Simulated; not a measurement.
Subject: the energy of the planar defects of cell A: its excess over the perfect crystal divided by two times its cross-section, so a mean of the two. Reaction: 48 Rh (fcc) → cell A.

Cell A: a periodic cell of Rh (fcc, Fm-3m) with two planar defects parallel to (310), composition Rh48, 23.2 Å² in cross-section and 29.8 Å long, its in-plane vectors held at the host's; spin state with PBE: run without spin, k-point mesh 10×6×2.
```
Rh
1.0
    3.83210     0.00000     0.00000
    0.00000     6.05908     0.00000
    0.00000     0.00000    29.79667
Rh
48
Direct
  0.00000   0.91723   0.05680
  0.00000   0.31919   0.01326
  0.00000   0.51759   0.09784
  0.50000   0.61624   0.03993
  0.50000   0.00237   0.99989
  0.50000   0.21595   0.07674
  0.00000   0.71614   0.17923
  0.00000   0.11697   0.13850
  0.00000   0.31619   0.21977
  0.50000   0.41680   0.15848
  0.50000   0.81808   0.11909
  0.50000   0.01809   0.19984
  0.00000   0.51653   0.30163
  0.00000   0.91524   0.26027
  0.00000   0.11525   0.34102
  0.50000   0.21719   0.28088
  0.50000   0.61714   0.24034
  0.50000   0.81636   0.32161
  0.00000   0.31709   0.42018
  0.00000   0.71738   0.38337
  0.00000   0.93096   0.46022
  0.50000   0.01610   0.40331
  0.50000   0.41574   0.36227
  0.50000   0.61414   0.44685
  0.00000   0.41723   0.90331
  0.00000   0.81919   0.94685
  0.00000   0.01759   0.86227
  0.50000   0.11624   0.92018
  0.50000   0.50237   0.96022
  0.50000   0.71595   0.88337
  0.00000   0.21614   0.78088
  0.00000   0.61697   0.82161
  0.00000   0.81619   0.74034
  0.50000   0.91680   0.80163
  0.50000   0.31808   0.84102
  0.50000   0.51809   0.76027
  0.00000   0.01653   0.65848
  0.00000   0.41524   0.69984
  0.00000   0.61525   0.61909
  0.50000   0.71719   0.67923
  0.50000   0.11714   0.71977
  0.50000   0.31636   0.63850
  0.00000   0.81709   0.53993
  0.00000   0.21738   0.57674
  0.00000   0.43096   0.49989
  0.50000   0.51610   0.55680
  0.50000   0.91574   0.59784
  0.50000   0.11414   0.51326
```

Reference: Rh (fcc, Fm-3m), 1 atom in the cell, the relaxed perfect crystal repeated, atoms not moved again; spin state with PBE: run without spin, k-point mesh 10×6×58 on the run's own vectors.

All numbers come from an electronic-structure code, plane waves with PAW, its PAW set soft_1, cutoff 420 eV, 500 eV for r2SCAN. The structures are at rest with PBE, within the held lattices; other levels are single points on them. Neutral cells; Fermi-Dirac smearing of at most 0.10 eV in the solids, energies taken to zero width. The lattices are those relaxed with PBE, so at other levels the solids can be strained, which adds to the spread. Larger cells are relaxed from a start prepared with the learned potential CHGNet, on a coarser mesh till forces fall under 0.03 eV/Å, which some starts already meet. A dispersion term (D3(BJ), or D4 for r2SCAN) was computed beside these levels and is taken off wherever the name lacks it. Space groups of crystals are read within 0.01 Å. Nuclei at rest; no vibrational terms. No structure search was made; lower ones may exist. Values are for these cell sizes. The meshes may leave some tens of mJ/m² unsettled. Cell A has symmetry Pnma within 0.02 Å and got no random move, so less symmetric positions, which may lie lower, weren't tried. Values are rounded to 10 mJ/m².

**Question.** Predict the value from PBE.

**Answer.** 1410 mJ/m², for 48 Rh (fcc) → cell A.

**Question.** List the value at the remaining levels and say how far they part.

**Answer.** 
```
Functional  value (mJ/m²)  less PBE
----------  -------------  --------
r2SCAN               1480        70
```

The levels shown span only 70 mJ/m², too little to tell them apart.
